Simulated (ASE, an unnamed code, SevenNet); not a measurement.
Ladder of methods for the enthalpy of formation of L1₀ (CuAu-type) CuAu

Reference value: -0.093 eV/atom (measured, 320 K, not corrected to a static lattice; as tabulated in Nepal et al. (2019), arXiv:1905.09348).

```csv
level (code),value (eV/atom),difference (eV/atom)
EMT (ASE),-0.008,+0.085
SevenNet-0,-0.045,+0.048
LDA (unnamed code),-0.053,+0.040
PBE (unnamed code),-0.052,+0.041
PBE-D4 (unnamed code),-0.026,+0.067
rVV10 (unnamed code),-0.031,+0.062
r²SCAN (unnamed code),-0.054,+0.039
B3LYP (VWN-RPA form) (unnamed code),-0.084,+0.009
HSE06 (unnamed code),-0.094,-0.001
```

One measured value for one compound is too little for a general ranking of the levels.

The measured value isn't corrected to a static lattice, so vibrations enter the comparison.  Density-functional levels without +SOC have no spin–orbit coupling, which shifts binding energies of heavy elements. B3LYP (VWN-RPA form): the run has no spin polarisation, which suits Cu, Au and CuAu, as none of them is magnetic. B3LYP (VWN-RPA form): an element that serves as reference has a cell well above its measured volume. HSE06: exact exchange on metals is sensitive to the k mesh and can open a false gap. Each level is taken at its own relaxed cell. The unnamed code's density-functional and Hartree–Fock values are scalar-relativistic unless marked +SOC, with PAW data made under PBE.

Empirical potentials (EMT) are fitted to chosen data: where that held the value shown, agreement is built in, and what lay outside the fit can be far off. Machine-learned potentials (SevenNet-0) are trained on DFT data: a solid inside that data is no test of them.

Differences are worked out from the printed values.

The unnamed code is a first-principles code.
